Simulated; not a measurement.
Take BaO in the rock salt structure (space group Fm-3m, No. 225; a = 5.5736 Å) as the base.

Modification: a hydrostatic pressure of 100 GPa.

Levels (PAW): PBE (420 eV, spin-orbit coupling left out); r2SCAN (500 eV, no spin-orbit coupling).

The geometry is relaxed with PBE.

| Item | Result |
|---|---|
| PBE pressure | 100.0 GPa |

Question: Predict the pressure from r2SCAN.

Answer: The pressure grows by 3.2 GPa to 103.2 GPa.

Single points use the geometry relaxed with PBE. Their cutoffs differ, which shifts pressures a little. The mesh was chosen for an insulator and is coarse for the gapless case. Load acts through the strain it causes; cell and atoms are relaxed under it. No phonon test of stability was made. Competing high-pressure phases were not computed. The final runs are not spin-polarised.
